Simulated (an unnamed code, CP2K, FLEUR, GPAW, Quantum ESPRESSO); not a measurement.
One structure in several programs: LaMg (Pmma, 4 atoms in the cell)

Self-consistent single point.

```
LaMg
1.0
    5.61547     0.00000     0.00000
    0.00000     3.80146     0.00000
    0.00000     0.00000     5.78901
La Mg
2 2
Cartesian
  4.21160   0.00000   4.59126
  1.40387   0.00000   1.19775
  1.40387   1.90073   4.01317
  4.21160   1.90073   1.77584
```

All programs got the same cell, k-point mesh and kind of occupations (in the unnamed code's words: kpoints.mp_grid.grid = 5 8 5; scf.occupations.method = gaussian; scf.occupations.width = 0.05 eV); potentials, basis and cutoffs are each program's usual ones.

```
code                                                                                             model  pressure (GPa)  largest force (eV/Å)  k-points           cutoff
----------------  ------------------------------------------------------------------------------------  --------------  --------------------  --------  ---------------
FLEUR                     LDA (Perdew-Zunger), all-electron FLAPW (FLEUR), scalar-relativistic valence               –                 0.069        45  Kmax 3.8 1/bohr
CP2K              LDA (Pade form), GPW, DZVP-MOLOPT-SR-GTH basis, GTH-PADE potentials (GTH_POTENTIALS)           -1.63                 0.088       101     grid 1000 Ry
Quantum ESPRESSO                                   LDA (PZ), GBRV 1.5 ultrasoft (LDA) pseudopotentials           -2.77                 0.075        45            40 Ry
unnamed                                                            LDA (PW92), PAW files made with PBE           -2.80                 0.069        45           420 eV
GPAW                                     LDA (Perdew-Wang 92), GPAW PAW datasets LDA (gpaw-data 1.0.1)           -2.76                 0.069        45           800 eV
```

A dash marks a value that a program does not give, or that is left out as unsure.

The spread over the programs that give each value: pressure within 1.17 GPa; largest force within 0.019 eV/Å.

The starting cell comes from a database of computed structures (which also holds hypothetical and non-ambient phases and stackings), without a prior relaxation at this level.

Why do the programs differ, and what cannot be compared?

Differences of this kind can come from the potentials, where these differ, and from what each basis and cutoff leave unconverged. The zero of total energies and Fermi levels follows the potentials and each program's conventions, so they are not compared here. CP2K uses small atom-centred bases, whose incompleteness enters pressures, forces and empty levels differently from a plane-wave cutoff. FLEUR treats all electrons, but the usual bases taken here (sphere radii, linearisation, local orbitals, empty states) were not tested for convergence, so the values are no reference for the others. The unnamed code's pressure is given at a fixed set of plane waves, as the other plane-wave codes print theirs. The same LDA comes in different parametrisations, which differ slightly. The programs reduce the same mesh by symmetry to different extents, which changes the work and not the result. In the pressure, CP2K (by 1.14) lies more than 1 GPa from the median of the plane-wave programs. In the force vectors, CP2K (by 0.119) lies more than 0.08 eV/Å from the median of the plane-wave programs.

Left out of this page: ABINIT (with a known weakness of the program); Elk (not drawn, or without a comparable value).

The unnamed code is a first-principles code.

Keys are those of the unnamed code.
